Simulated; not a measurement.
This concerns the surface energy of the Al(111) slab, the mean of its two faces. Reaction: 10 Al (fcc) → cell A.

Cell A: a slab of Al (fcc, Fm-3m) cut along (111), 10 atoms, hexagonal cell of 2.86 Å (7.1 Å²), symmetry P-3m1, 21.0 Å thick under 16 Å of vacuum, in-plane vectors held at the crystal's; planes from bottom to top: Al × 10; all atoms within 0.5 Å of the crystal's sites, so no reconstruction; spin state with PBE: run without spin, k-point mesh 18×18×1.
```xyz
10
Lattice="2.8575 0.0000 0.0000 1.4287 2.4747 0.0000 0.0000 0.0000 36.9982" Properties=species:S:1:pos:R:3 pbc="T T T"
Al     0.0000     0.0000     8.0107
Al     1.4287     0.8249    10.3638
Al     2.8575     1.6498    12.6807
Al     0.0000     0.0000    15.0130
Al     1.4287     0.8249    17.3406
Al     2.8575     1.6498    19.6576
Al     0.0000     0.0000    21.9852
Al     1.4287     0.8249    24.3175
Al     2.8575     1.6498    26.6344
Al     0.0000     0.0000    28.9875
```

Reference: Al (fcc, Fm-3m), 1 atom in the cell, a perfect crystal on lattice vectors that match the other cells', k-point mesh 18×18×20 on the run's own vectors.

Computed with an electronic-structure code (plane waves, PAW), the program's default PAW set, cutoff 420 eV, 500 eV for r2SCAN. The structures are at rest with PBE, within the held lattices; other levels are single points on them. Neutral cells; Fermi-Dirac smearing of at most 0.10 eV in the solids, energies taken to zero width. The lattices are those relaxed with PBE, so at other levels the solids can be strained, which adds to the spread. A dispersion term (D3(BJ), or D4 for r2SCAN) was computed beside these levels and is taken off wherever the name lacks it. Static lattices, no vibrational contributions. The structures are the rest points that the relaxations reached, not proven lowest. No correction for cell size.

Problem. What is the computed value (r2SCAN)?

Solution. 0.91 J/m², for 10 Al (fcc) → cell A.

Problem. What do the other levels give, and how wide is the spread?

Solution. 
```
Functional  value (J/m²)  less r2SCAN
----------  ------------  -----------
PBE+D3(BJ)          1.17         0.26
r2SCAN+D4           1.05         0.14
```

The levels span 0.26 J/m², from r2SCAN (0.91) to PBE+D3(BJ) (1.17).

The program is a quantum-chemistry and plane-wave code.
